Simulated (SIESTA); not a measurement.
Worked example: self-consistent single point of Ti₃In (Fm-3m, 4 atoms in the cell) in SIESTA.

Computed with SIESTA 5.4.2 with GGA PBEsol, numerical atomic orbitals DZP, PseudoDojo PBEsol standard norm-conserving potentials (rewritten from UPF to PSML).

The change in words: lattice scaled by 0.98. Reference geometry:
```xyz
4
Lattice="0.0000 3.3211 3.3211 3.3211 0.0000 3.3211 3.3211 3.3211 0.0000" Properties=species:S:1:pos:R:3 pbc="T T T"
Ti     4.9816     4.9816     4.9816
Ti     1.6605     1.6605     1.6605
Ti     0.0000     0.0000     0.0000
In     3.3211     3.3211     3.3211
```
Moments meant for the start (each program seeds them in its own way; μB, in the order of the atoms Ti Ti Ti In): 0.0 0.0 1.0 0.0.

Reference input (self-consistent single point, DFT, GGA PBEsol, numerical atomic orbitals DZP, PseudoDojo PBEsol standard norm-conserving potentials (rewritten from UPF to PSML)): XC.functional = GGA; XC.authors = PBEsol; potentials = PseudoDojo PBEsol standard; PAO.BasisSize = DZP; PAO.EnergyShift = 0.01 Ry; MeshCutoff = 400 Ry; kgrid.MonkhorstPack = 8 8 8; OccupationFunction = FD; ElectronicTemperature = 1160.45 K; Spin = polarized; DM.InitSpin = [1 +0.00, 2 +0.00, 3 +1.00, 4 +0.00]; MaxSCFIterations = 150. This run's input differs from it in these lines:

```diff
@@ -12,5 +12,5 @@
 %block LatticeVectors
-     0.000000000    3.321060000    3.321060000
-     3.321060000    0.000000000    3.321060000
-     3.321060000    3.321060000    0.000000000
+     0.000000000    3.254639000    3.254639000
+     3.254639000    0.000000000    3.254639000
+     3.254639000    3.254639000    0.000000000
 %endblock LatticeVectors
@@ -18,6 +18,6 @@
 %block AtomicCoordinatesAndAtomicSpecies
-     4.981590000    4.981590000    4.981590000  1
-     1.660530000    1.660530000    1.660530000  1
+     4.881958500    4.881958500    4.881958500  1
+     1.627319500    1.627319500    1.627319500  1
      0.000000000    0.000000000    0.000000000  1
-     3.321060000    3.321060000    3.321060000  2
+     3.254639000    3.254639000    3.254639000  2
 %endblock AtomicCoordinatesAndAtomicSpecies
```

The program printed (abridged):

```
        iscf     Eharris(eV)        E_KS(eV)     FreeEng(eV)     dDmax    Ef(eV) dHmax(eV)
   scf:    1    -6611.395810    -6639.279997    -6639.456497  0.762574 -4.658038  6.598689
     spin moment: {S} , |S| = {        0.0        0.0    0.93379 }     0.93379
   scf:    2    -6641.687122    -6640.589569    -6640.769339  0.052590 -4.841004  4.459006
     spin moment: {S} , |S| = {        0.0        0.0    0.93552 }     0.93552
   scf:    3    -6643.116421    -6642.032527    -6642.221115  0.076039 -5.257200  2.658039
     spin moment: {S} , |S| = {        0.0        0.0    0.99204 }     0.99204
   [... lines left out ...]
     spin moment: {S} , |S| = {        0.0        0.0    1.53716 }     1.53716
   scf:   20    -6642.478855    -6642.478793    -6642.653620  0.000156 -5.531434  0.000674
     spin moment: {S} , |S| = {        0.0        0.0    1.53750 }     1.53750
   scf:   21    -6642.478728    -6642.478760    -6642.653620  0.000176 -5.531465  0.000146
     spin moment: {S} , |S| = {        0.0        0.0    1.53588 }     1.53588
   scf:   22    -6642.478766    -6642.478763    -6642.653620  0.000007 -5.531462  0.000137
     spin moment: {S} , |S| = {        0.0        0.0    1.53592 }     1.53592
SCF Convergence by DM+H criterion
max |DM_out - DM_in|         :     0.0000073817
max |H_out - H_in|      (eV) :     0.0001368983
SCF cycle converged after 22 iterations

Using DM_out to compute the final energy and forces

siesta: E_KS(eV) =            -6642.4788

siesta: E_KS - E_eggbox =     -6642.4788

siesta: Atomic forces (eV/Ang):
     1   -0.000038   -0.000038   -0.000038
     2    0.000038    0.000038    0.000038
     3    0.000000    0.000000   -0.000000
     4   -0.000000   -0.000000    0.000000
   Tot   -0.000000   -0.000000   -0.000000
   Max    0.000038
   Res    0.000027    sqrt( Sum f_i^2 / 3N )
   Max    0.000038    constrained

Stress tensor Voigt[x,y,z,yz,xz,xy] (kbar):       -4.71       -4.71       -4.71       -0.08       -0.08       -0.08
(Free)E + p*V (eV/cell)    -6642.4509
   [... lines left out ...]
siesta: FreeEng =     -6642.653620
siesta: Cell volume =         68.950666 Ang**3
siesta:           4.71054631          4.71341623  kBar
   [... lines left out ...]

              0.066   0.109

mulliken: Qtot =       23.732

Mulliken Atomic Populations:
Atom #   charge [q] valence [e]      Sz [e]  Species
     1     0.309566   11.690434    0.249053  Ti
     2     0.309567   11.690433    0.249053  Ti
     3     0.099324   11.900676    1.102837  Ti
     4    -0.718458   13.718458   -0.065019  In
 Total    -0.000000                1.535924
```

The run converged in 22 iterations. Against the reference run the free energy drops by 19.7 meV/atom, the pressure goes from -5.78 to 0.47 GPa and the size of the net moment goes from 0.46 to 0.38 μB/atom.

The starting cell comes from a database of computed structures (which also holds hypothetical and non-ambient phases and stackings), without a prior relaxation at this level. For this run, on top of that: lattice scaled by 0.98. The run started with a moment on one Ti atom only and ended with the moments of all three Ti atoms parallel; antiparallel orders among them were not tried here. Values carry the incompleteness of an atom-centred basis.

Cost on one core of a shared machine: roughly 3 min.
